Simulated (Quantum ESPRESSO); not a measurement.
Quantum ESPRESSO is run on the (110) slab of Pb (cut from a parent of space group no. 225; 8 atoms in the cell), and the run fails. The aim is a self-consistent single point with DFT, revPBE, plane waves, GBRV 1.5 ultrasoft (PBE) pseudopotentials.

Cell that was meant: a = 4.9461 Å, b = 6.9948 Å, c = 15.2922 Å, α = 90.00°, β = 90.00°, γ = 90.00°.

Part of the input:

```fortran
Pb    0.0000000000    0.3035710000    0.6730360000
Pb    0.5000000000    0.0535710000    0.5576760000
Pb    0.5000000000    0.5535710000    0.5576760000
Pb1    0.0000000000    0.8035710000    0.6730360000
K_POINTS automatic
5 3 1  0 0 0
```

The program printed (abridged):

```
     This program is part of the open-source Quantum ESPRESSO suite
     for quantum simulation of materials; please cite

 %%%%%%%%%%%%%%%%%%%%%%%%%%%%%%%%%%%%%%%%%%%%%%%%%%%%%%%%%%%%%%%%%%%%%%%%%%%%%%
     Error in routine read_cards (8):
     species Pb1 in ATOMIC_POSITIONS is nonexistent
 %%%%%%%%%%%%%%%%%%%%%%%%%%%%%%%%%%%%%%%%%%%%%%%%%%%%%%%%%%%%%%%%%%%%%%%%%%%%%%

     stopping ...
```

Task: From the messages shown, name the fault and mend the input.

Result: The fault is an atom label that is not in the list of species. Labels in the positions must match the species card. To fix it, correct the label. The program stopped before any SCF iteration.

The sound input it was made from differs as follows (other fixes are possible):
```diff
-Pb1    0.0000000000    0.8035710000    0.6730360000
+Pb    0.0000000000    0.8035710000    0.6730360000
```

With that input, the run converged in 18 iterations: free energy E − TS -17872.4617 eV; Fermi level (on the code's own zero) 3.47 eV; pressure averaged over the cell with its vacuum -0.22 GPa; largest force (vector length) 0.550 eV/Å (DFT, revPBE, plane waves, GBRV 1.5 ultrasoft (PBE) pseudopotentials).

On the sound input: the starting cell comes from a database of computed structures (which also holds hypothetical and non-ambient phases and stackings), without a prior relaxation at this level. The slab is cut from that crystal, and its faces are unrelaxed. Its lattice was rescaled in the plane by a random factor within 2.5 % of one.
